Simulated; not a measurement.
Defect migration in fcc Cu: Pd-vacancy pair (Pd on one host Cu site, one Cu site vacant), neutral cell. The step: the Pd atom itself jumps into the vacancy (Pd-vacancy distance between ideal sites 2.57 Å throughout); the atom moves 2.36 Å along (0.00, 0.46, 0.46) of the unit cell; the moving atom starts with neighbours 4 Cu at 2.58, 2 Cu at 2.61, 4 Cu at 2.64, Cu at 2.67 Å and ends with 4 Cu at 2.58, 2 Cu at 2.61, 4 Cu at 2.64, Cu at 2.67 Å. DFT values are from the program (plane-wave PAW, 420 eV unless said) in a cell of 32 host sites, spin-restricted, static, with no finite-size correction. Forms of the defect that were not tried may lie lower. For the PBE band: the program found a first-order saddle point. The 2×2×2 mesh is too coarse for this metal cell: the PBE barrier goes from 0.63 to 0.85 eV on the 4×4×4 mesh, so the r2SCAN value should be compared only with PBE on the same 2×2×2 mesh, and neither is a converged barrier.

```
Level                                                                           Forward barrier (eV)  Cost of the band or of the saddle's single point
------------------------------------------------------------------------------  --------------------  ------------------------------------------------
CHGNet universal potential (has no charge state), its own band                                  0.58                                                 -
PBE, a 2×2×2 k-point mesh shifted by half a step, band relaxed                                  0.63                      very roughly 90 core-minutes
PBE, a 4×4×4 k-point mesh shifted by half a step, same geometries                               0.85            about 16 core-minutes (a rough figure)
r2SCAN at 500 eV, a 2×2×2 k-point mesh shifted by half a step, same geometries                  0.64             about 6 core-minutes (a rough figure)
```

The program is a quantum-chemistry and plane-wave code.
